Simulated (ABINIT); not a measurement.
Troubleshooting ABINIT: a failed run on GeO₂ (P3_121, 9 atoms in the cell). The aim is a self-consistent single point with DFT, PBE, plane waves, norm-conserving pseudopotentials (PseudoDojo nc-sr-05 PBE standard).

Cell that was meant: a = 4.9870 Å, b = 4.9869 Å, c = 5.6748 Å, α = 90.00°, β = 90.00°, γ = 120.00°.

Part of the input:

```
ngkpt 3 3 3
nshiftk 1
shiftk 0 0 0
nstep 4
toldfe 1.0e-09
prtwf 0
prtden 0
```

Log, with long lists cut:

```
--- !BeginCycle
solver: {iscf: 7, nstep: 4, nline: 4, wfoptalg: 0, }
tolerances: {toldfe: 1.00E-09, }
...

     iter   Etot(hartree)      deltaE(h)  residm     vres2
 ETOT  1  -363.42305384280    -3.634E+02 5.802E-01 2.831E+03
 ETOT  2  -366.38499030380    -2.962E+00 1.290E-02 3.176E+03
 ETOT  3  -367.22468044890    -8.397E-01 1.016E-02 2.996E+01
 ETOT  4  -367.22802598697    -3.346E-03 6.521E-03 1.508E+01

 Cartesian components of stress tensor (hartree/bohr^3)
  sigma(1 1)= -3.06636338E-04  sigma(3 2)=  0.00000000E+00
  sigma(2 2)= -3.06636339E-04  sigma(3 1)=  0.00000000E+00
  sigma(3 3)= -2.97138959E-04  sigma(2 1)= -1.12260636E-13
 scprqt:  WARNING -
  nstep=    4 was not enough SCF cycles to converge;
  maximum energy difference=  3.346E-03 exceeds toldfe=  1.000E-09

 ----iterations are completed or convergence reached----

 reduced coordinates (array xred) for    9 atoms
       0.550649999990      0.550649999992      0.000000000000
   [... lines left out ...]
 Fermi (or HOMO) energy (hartree) =   0.07013   Average Vxc (hartree)=  -0.35920
 Fermi (or HOMO) energy (eV) =   1.90839   Average Vxc (eV)=  -9.77421
   [... lines left out ...]

--- !EnergyTerms
kinetic             :  2.70486879966038E+02
hartree             :  1.29192429415882E+02
xc                  : -9.08967813234293E+01
Ewald energy        : -1.95325356795789E+02
psp_core            :  1.22851102553026E+01
local_psp           : -3.33944159576944E+02
non_local_psp       : -1.59026147928028E+02
internal            : -3.67228025986968E+02
'-kT*entropy'       :  6.11517791615914E-15
total_energy        : -3.67228025986968E+02
total_energy_eV     : -9.99278277928145E+03
band_energy         : -3.65045174337459E+01
...

-Cartesian components of stress tensor (GPa)         [Pressure=  8.9284E+00 GPa]
- sigma(1 1)= -9.02155102E+00  sigma(3 2)=  0.00000000E+00
- sigma(2 2)= -9.02155103E+00  sigma(3 1)=  0.00000000E+00
- sigma(3 3)= -8.74212852E+00  sigma(2 1)= -3.30282138E-09

 Calculation completed.
```

Problem. Diagnose the run.

Solution. The fault is an iteration limit that is too low. The loop is cut before its threshold is met, so whatever is printed at the end is not self-consistent. To fix it, raise the limit, or leave it to the default. The run ended unconverged after 4 iterations.

An input that runs soundly differs in these lines (not the only fix; some lines may just follow from the change or write a value another way):
```diff
-nstep 4
+nstep 100
```

With that input, the run converged in 12 iterations: free energy E − TS -9992.79 eV; top of the valence band (on the code's own zero) 0.02 eV; gap on the k-point mesh 3.54 eV; pressure 5.67 GPa; largest force (vector length) 0.375 eV/Å (DFT, PBE, plane waves, norm-conserving pseudopotentials (PseudoDojo nc-sr-05 PBE standard)).

On the sound input: the starting cell comes from a database of computed structures (which also holds hypothetical and non-ambient phases and stackings), without a prior relaxation at this level. With a pressure of about 6 GPa the cell is away from its equilibrium volume at this level.
